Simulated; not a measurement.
Start from InP in the zinc blende structure (space group F-43m, No. 216; a = 5.960 Å).

Method: Kohn–Sham DFT with the PBE functional, run with PAW and 420 eV plane waves, no SOC.

Base values:

| Item | Value |
|---|---|
| Gap between the host's bands | 0.44 eV |
| Gap character | direct at Γ |

The change: hole doping at 3.0×10^21 cm⁻³ (0.159 per cell), with a uniform compensating background at fixed cell and a 300 K Fermi–Dirac width.

**Question.** How does this affect the gap between the host's bands?

**Answer.** The gap between the host's bands grows by 0.06 eV (0.44 eV → 0.50 eV).

**Question.** How does this affect the Fermi level from band edge?

**Answer.** The Fermi level relative to the doped band's edge (positive inside the band; to 0.05 eV) amounts to +0.45 eV.

**Question.** What happens to the gap character?

**Answer.** The gap character stays direct at Γ.

Charged cell with a jellium background: band edges are those of the host's band count, energies are not comparable with the neutral cell, and many-body gap narrowing is missing. Semilocal Kohn–Sham gaps tend to fall short of experiment. Relaxations started from symmetric cells, and stability against distortions was not tested.
